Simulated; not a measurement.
# Te2Au (C2/m, No. 12): properties by level of theory

```json
[
 {"level (code)": "PBE", "cohesive energy (eV/atom)": "___", "enthalpy of formation (eV/atom)": "-0.071"},
 {"level (code)": "HSE06", "cohesive energy (eV/atom)": "2.46", "enthalpy of formation (eV/atom)": "___"},
 {"level (code)": "PBE0", "cohesive energy (eV/atom)": "___", "enthalpy of formation (eV/atom)": "___"}
]
```

**Question.** Fill in the missing entries.

**Answer.** 
- PBE, cohesive energy (eV/atom): 2.70
- HSE06, enthalpy of formation (eV/atom): -0.027
- PBE0, cohesive energy (eV/atom): 2.42
- PBE0, enthalpy of formation (eV/atom): -0.001

The program's density-functional and Hartree–Fock values are scalar-relativistic unless marked +SOC, with PAW data made under PBE.

Unless a cell is named, each level is at its own relaxed cell (PBE 26.74, HSE06 26.72, PBE0 26.92 Å³/atom).

The C2/m cell is the unmodulated average structure of calaverite; the real crystal is incommensurately modulated, and the energy gained by that modulation is left out.

Static lattice: no zero-point or thermal effects.
